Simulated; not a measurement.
System: CrPdO2 (R-3m, No. 166, 4 atoms in the cell; start mp-1063607). Method: LDA (plane waves, PAW).

Numerical settings: plane-wave cutoff 520 eV, 22×22×22 k mesh, Fermi–Dirac smearing 0.05 eV, spin-polarised start, scalar-relativistic PAW data made under PBE.

Cell (relaxed at this level):

```xyz
4
Lattice="1.4379 0.8302 5.9386 -1.4379 0.8302 5.9386 0.0000 -1.6603 5.9386" Properties=species:S:1:pos:R:3 pbc="T T T"
Cr     0.0000     0.0000     8.9079
Pd     0.0000     0.0000     0.0000
O      0.0000     0.0000    15.8331
O      0.0000     0.0000     1.9826
```

**Question.** Predict the bulk modulus.

**Answer.** 
* **bulk modulus**: 198 GPa

Note: the magnetic order was assumed (ferromagnetic, 2.7 μB per cell), not searched for or taken from measurement; the bulk modulus is −V dP/dV from two relaxed cells at ±2 % in volume; the relaxation could not lower the start's symmetry, so the cell can be a saddle point above a distorted one.

Static lattice: no zero-point or thermal effects.

A start named mp-… is a Materials Project structure, which need not be a measured phase.

The program is a quantum-chemistry and plane-wave code.
